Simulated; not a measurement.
LaF3 (P6₃/mmc, No. 194, 8 atoms in the cell; start mp-8354; a measured phase of this formula has another space group) was calculated with PBE0 (PAW).

Numerical settings: plane-wave cutoff 500 eV, 6×6×4 k mesh (along the axes of the cell as run), gaussian smearing 0.02 eV, scalar-relativistic PAW data made under PBE.

Cell (relaxed with r²SCAN):

```yaml
crystal:
  lattice:
    - [4.15921, 0.00000, 0.00000]
    - [-2.07961, 3.60198, 0.00000]
    - [0.00000, 0.00000, 7.34148]
  atoms:
    - { symbol: La, position: [0.66667, 0.33333, 0.75000] }
    - { symbol: La, position: [0.33333, 0.66667, 0.25000] }
    - { symbol: F, position: [0.33333, 0.66667, 0.91998] }
    - { symbol: F, position: [0.66667, 0.33333, 0.08002] }
    - { symbol: F, position: [0.66667, 0.33333, 0.41998] }
    - { symbol: F, position: [0.33333, 0.66667, 0.58002] }
    - { symbol: F, position: [0.00000, 0.00000, 0.25000] }
    - { symbol: F, position: [0.00000, 0.00000, 0.75000] }
```

What does this level give for the band gap?


* **band gap**: 10.23 eV (on the SCF k mesh)

Note: cell and atoms aren't relaxed at this level (largest force component 0.05 eV/Å).

Spin–orbit coupling is not included.

It cost roughly 3 core-minutes of CPU time.

A start named mp-… is a Materials Project structure, which need not be a measured phase.
